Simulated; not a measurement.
Cell and atoms of amorphous In$_{24}$Al$_{6}$Zn$_{9}$O$_{54}$: The frame is taken from the quench, at a set temperature of 300 K (mean kinetic temperature of the stretch 303 K), run with the CHGNet potential and a short-range wall. O atoms were pushed apart under 1.9 Å during the dynamics, to hinder bonds among them. The volume is set by the preparation, not predicted. It is a model cell: composition and starting density were chosen by hand, and all elements were melted together. The stretch lasted under a few ps.

```yaml
crystal:
  lattice:
    - [10.53786, 0.00000, 0.00000]
    - [0.00000, 10.53786, 0.00000]
    - [0.00000, 0.00000, 10.53786]
  atoms:
    - { symbol: In, position: [0.63684, 0.71502, 0.59717] }
    - { symbol: In, position: [0.72304, 0.74614, 0.92038] }
    - { symbol: In, position: [0.64668, 0.45681, 0.96380] }
    - { symbol: In, position: [0.12583, 0.70062, 0.88347] }
    - { symbol: In, position: [0.05970, 0.02593, 0.44201] }
    - { symbol: In, position: [0.69366, 0.68342, 0.21924] }
    - { symbol: In, position: [0.21060, 0.36774, 0.85167] }
    - { symbol: In, position: [0.61181, 0.38096, 0.28669] }
    - { symbol: In, position: [0.73675, 0.92681, 0.40486] }
    - { symbol: In, position: [0.96905, 0.71358, 0.45091] }
    - { symbol: In, position: [0.22779, 0.02264, 0.87948] }
    - { symbol: In, position: [0.94535, 0.90013, 0.12286] }
    - { symbol: In, position: [0.46753, 0.09249, 0.38321] }
    - { symbol: In, position: [0.26937, 0.83054, 0.57908] }
    - { symbol: In, position: [0.73392, 0.16308, 0.59351] }
    - { symbol: In, position: [0.60116, 0.97138, 0.10647] }
    - { symbol: In, position: [0.51157, 0.37872, 0.59205] }
    - { symbol: In, position: [0.41567, 0.65087, 0.33975] }
    - { symbol: In, position: [0.78535, 0.17386, 0.99567] }
    - { symbol: In, position: [0.23548, 0.52514, 0.57395] }
    - { symbol: In, position: [0.91087, 0.87252, 0.73004] }
    - { symbol: In, position: [0.91963, 0.48616, 0.74728] }
    - { symbol: In, position: [0.09275, 0.21768, 0.08865] }
    - { symbol: In, position: [0.40700, 0.20084, 0.09046] }
    - { symbol: Al, position: [0.17231, 0.66524, 0.18924] }
    - { symbol: Al, position: [0.01201, 0.44346, 0.31615] }
    - { symbol: Al, position: [0.29143, 0.12408, 0.61684] }
    - { symbol: Al, position: [0.98752, 0.17576, 0.74224] }
    - { symbol: Al, position: [0.78496, 0.45699, 0.47430] }
    - { symbol: Al, position: [0.42889, 0.61399, 0.78655] }
    - { symbol: Zn, position: [0.25774, 0.94222, 0.22999] }
    - { symbol: Zn, position: [0.81077, 0.20198, 0.29309] }
    - { symbol: Zn, position: [0.49808, 0.91520, 0.76929] }
    - { symbol: Zn, position: [0.31157, 0.38068, 0.32959] }
    - { symbol: Zn, position: [0.49972, 0.22842, 0.84755] }
    - { symbol: Zn, position: [0.92840, 0.48764, 0.03123] }
    - { symbol: Zn, position: [0.03688, 0.31795, 0.54411] }
    - { symbol: Zn, position: [0.37071, 0.49542, 0.07665] }
    - { symbol: Zn, position: [0.40744, 0.76755, 0.02054] }
    - { symbol: O, position: [0.79076, 0.93943, 0.00170] }
    - { symbol: O, position: [0.48270, 0.36464, 0.98270] }
    - { symbol: O, position: [0.26305, 0.32954, 0.04585] }
    - { symbol: O, position: [0.77485, 0.60057, 0.06155] }
    - { symbol: O, position: [0.07109, 0.90040, 0.85807] }
    - { symbol: O, position: [0.05177, 0.85943, 0.56842] }
    - { symbol: O, position: [0.10658, 0.13251, 0.63158] }
    - { symbol: O, position: [0.87226, 0.08534, 0.45815] }
    - { symbol: O, position: [0.58031, 0.13239, 0.98103] }
    - { symbol: O, position: [0.57525, 0.76733, 0.36925] }
    - { symbol: O, position: [0.23944, 0.69597, 0.43881] }
    - { symbol: O, position: [0.66680, 0.30726, 0.46423] }
    - { symbol: O, position: [0.42054, 0.01668, 0.21311] }
    - { symbol: O, position: [0.06537, 0.50301, 0.89359] }
    - { symbol: O, position: [0.89823, 0.68789, 0.81661] }
    - { symbol: O, position: [0.07214, 0.73478, 0.06972] }
    - { symbol: O, position: [0.11369, 0.41168, 0.67718] }
    - { symbol: O, position: [0.58992, 0.60165, 0.85791] }
    - { symbol: O, position: [0.26752, 0.52787, 0.22113] }
    - { symbol: O, position: [0.40693, 0.93488, 0.93806] }
    - { symbol: O, position: [0.92659, 0.53568, 0.54921] }
    - { symbol: O, position: [0.89987, 0.34333, 0.39914] }
    - { symbol: O, position: [0.39739, 0.22158, 0.52523] }
    - { symbol: O, position: [0.62347, 0.28228, 0.72547] }
    - { symbol: O, position: [0.52658, 0.53717, 0.19275] }
    - { symbol: O, position: [0.66946, 0.05820, 0.27683] }
    - { symbol: O, position: [0.40948, 0.48557, 0.46199] }
    - { symbol: O, position: [0.82749, 0.36585, 0.92104] }
    - { symbol: O, position: [0.22078, 0.67926, 0.70835] }
    - { symbol: O, position: [0.15099, 0.40489, 0.42215] }
    - { symbol: O, position: [0.80538, 0.79118, 0.55600] }
    - { symbol: O, position: [0.32248, 0.19978, 0.78812] }
    - { symbol: O, position: [0.02307, 0.39676, 0.16518] }
    - { symbol: O, position: [0.30884, 0.76270, 0.20216] }
    - { symbol: O, position: [0.08421, 0.92172, 0.27663] }
    - { symbol: O, position: [0.23582, 0.08441, 0.08994] }
    - { symbol: O, position: [0.08243, 0.19717, 0.88292] }
    - { symbol: O, position: [0.03692, 0.61243, 0.28655] }
    - { symbol: O, position: [0.89645, 0.29750, 0.65846] }
    - { symbol: O, position: [0.44843, 0.73653, 0.67175] }
    - { symbol: O, position: [0.86840, 0.06562, 0.76501] }
    - { symbol: O, position: [0.37035, 0.46079, 0.72852] }
    - { symbol: O, position: [0.34355, 0.62987, 0.93922] }
    - { symbol: O, position: [0.66462, 0.85089, 0.76280] }
    - { symbol: O, position: [0.74269, 0.30339, 0.15258] }
    - { symbol: O, position: [0.58532, 0.77998, 0.07279] }
    - { symbol: O, position: [0.66089, 0.51987, 0.59491] }
    - { symbol: O, position: [0.33650, 0.97383, 0.69446] }
    - { symbol: O, position: [0.93275, 0.11885, 0.12898] }
    - { symbol: O, position: [0.60437, 0.02473, 0.52941] }
    - { symbol: O, position: [0.44049, 0.26753, 0.27550] }
    - { symbol: O, position: [0.26562, 0.02207, 0.45889] }
    - { symbol: O, position: [0.74789, 0.53599, 0.33659] }
    - { symbol: O, position: [0.84399, 0.81768, 0.27760] }
```

Method: PBE, scalar-relativistic without spin-orbit coupling (plane waves to 420 eV, PAW). Sampling: the zone centre alone; Fermi-Dirac width 0.02 eV; no spin polarisation.

Q: What static pressure (without the ions' kinetic part) does the frame have on this sampling and cutoff?

A: 3.73 GPa

Q: Which atoms bear the largest forces, and how large is the r.m.s. force component?

A: O72 (2.62 eV/Å along [-0.02, -0.53, -0.85]), In3 (2.34 eV/Å along [0.80, -0.34, 0.49]), Zn39 (2.09 eV/Å along [0.04, 0.79, 0.61]), Al25 (2.04 eV/Å along [-0.65, -0.22, 0.73]), O70 (1.96 eV/Å along [0.65, 0.55, -0.52]), Al29 (1.96 eV/Å along [-0.03, -0.12, 0.99]), O57 (1.94 eV/Å along [-0.53, 0.44, -0.72]), Al26 (1.89 eV/Å along [0.52, 0.52, 0.68]). The r.m.s. component is 0.67 eV/Å.
